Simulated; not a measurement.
LiF: energy against strain

LiF (rock salt, Fm-3m, 8.415 Å³/atom at rest) under an equal strain ε in the (111) plane with the normal axis free, as in a coherent film. PBE in a plane-wave DFT program (PAW, default set), 420 eV, 14×14×14 Γ-centred mesh, Fermi-Dirac smearing 0.05 eV; ions are relaxed within the symmetry of each cell.

Here s stands for strain and y for E less E0.

```
strain (%)  E less E0 (meV/atom)
----------  --------------------
-2.50                          ?
-1.25                       1.40
-0.83                       0.61
-0.42                       0.16
0.00                        0.00
0.42                        0.15
0.83                        0.57
1.25                        1.31
```

Task: Fit y against s with a parabola, and predict the withheld value at s = -2.50.

Result: Least squares gives y = -0.001 - 0.0309·s + 0.8664·s². Residuals (row less fit): 0.009, -0.012, -0.005, 0.001, 0.011, 0.000, -0.004; standard error 0.010 (degrees of freedom: 4). Twice the quadratic coefficient over the volume, 2 × 0.8664 meV × 10⁴ × 0.1602 / 8.415 Å³, is twice the biaxial elastic modulus of this plane = 330 ± 2 GPa. At the withheld row, y = -0.001 - 0.0309 × (-2.50) + 0.8664 × (-2.50)² = 5.491 meV/atom. The calculation gives 5.76 meV/atom, 0.269 meV/atom above the prediction (4.7 % of the range of y in the table). The row lies outside the fitted rows, so this is an extrapolation. From the scatter of the fitted rows alone, a prediction at this place has a standard error of 0.037 meV/atom, so the miss is 7.3 times that.

One order more, fitted to all 13 runs of the series, follows each within 0.01, so the miss is the next term of a smooth law. Rows are the converged runs of the series near zero and its far end; series whose fitted rows scatter by over a few per cent of the range, as at a crossing or softening among them, aren't shown in this form. Most that stay on the fit to the last digits aren't either.
